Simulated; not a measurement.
The reference is BiOF (space group P4/nmm, No. 129; a = 3.737 Å, c = 6.163 Å).

Modification: a negative pressure, −1 GPa.

Levels (PAW): PBEsol (420 eV, no spin-orbit coupling); HSE06 (420 eV, scalar-relativistic without spin-orbit coupling).

The geometry is relaxed with PBEsol.

PBEsol lowest conduction level above the VBM at special points: Z 3.14 eV; Γ 3.71 eV; R 4.04 eV

**Question.** How does going to HSE06 change the lowest conduction level above the VBM at special points?

**Answer.** The lowest conduction level above the VBM at special points changes from Z 3.14 eV; Γ 3.71 eV; R 4.04 eV to Z 4.50 eV; Γ 5.01 eV; R 5.35 eV.

Single points use the geometry relaxed with PBEsol. HSE06 was sampled on its mesh, a few special points and the semilocal edge points, so its gap is an upper bound. The levels and masses belong to the bands next to the band gap. Load acts through the strain it causes; cell and atoms are relaxed under it. Stability against distortions was not tested.
